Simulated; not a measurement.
Start of a relaxation of W (hexagonal close-packed start, 16-atom cell), prepared with a machine-learned potential:

```
CELL_PARAMETERS angstrom
      0.00000    -4.95025    -4.66514
      0.00000     4.95025    -4.66514
      5.71606     0.00000     4.66514
ATOMIC_POSITIONS crystal
  W  0.58333 0.41667 0.25000
  W  0.20833 0.54167 0.00000
  W  0.70833 0.04167 0.00000
  W  0.33333 0.16667 0.75000
  W  0.45833 0.79167 0.50000
  W  0.95833 0.29167 0.50000
  W  0.08333 0.91667 0.25000
  W  0.83333 0.66667 0.75000
  W  0.54167 0.20833 0.50000
  W  0.16667 0.33333 0.25000
  W  0.66667 0.83333 0.25000
  W  0.29167 0.95833 0.00000
  W  0.41667 0.58333 0.75000
  W  0.91667 0.08333 0.75000
  W  0.04167 0.70833 0.50000
  W  0.79167 0.45833 0.00000
```

These are r2SCAN (plane waves to 500 eV, PAW) values and carry that method's errors. No spin–orbit coupling. Its k-point mesh 6×6×6, Fermi–Dirac width 0.05 eV.

Held fixed: nothing of the cell; free forces relaxed under 0.03 eV/Å.

Q: What does it relax into, and how much energy is released?

A: The energy of the 16-atom cell falls by 2.618 eV, and the end has space group Cmcm. This isn't tungsten's stable phase, which is body-centred cubic: the relaxation stops at another structure.

```
CELL_PARAMETERS angstrom
      0.00000    -5.19086    -4.81006
      0.00000     5.19086    -4.81006
      5.20677     0.00000     4.81006
ATOMIC_POSITIONS crystal
  W  0.57601 0.42399 0.25000
  W  0.20101 0.54899 0.00000
  W  0.70101 0.04899 0.00000
  W  0.32601 0.17399 0.75000
  W  0.45101 0.79899 0.50000
  W  0.95101 0.29899 0.50000
  W  0.07601 0.92399 0.25000
  W  0.82601 0.67399 0.75000
  W  0.54899 0.20101 0.50000
  W  0.17399 0.32601 0.25000
  W  0.67399 0.82601 0.25000
  W  0.29899 0.95101 0.00000
  W  0.42399 0.57601 0.75000
  W  0.92399 0.07601 0.75000
  W  0.04899 0.70101 0.50000
  W  0.79899 0.45101 0.00000
```
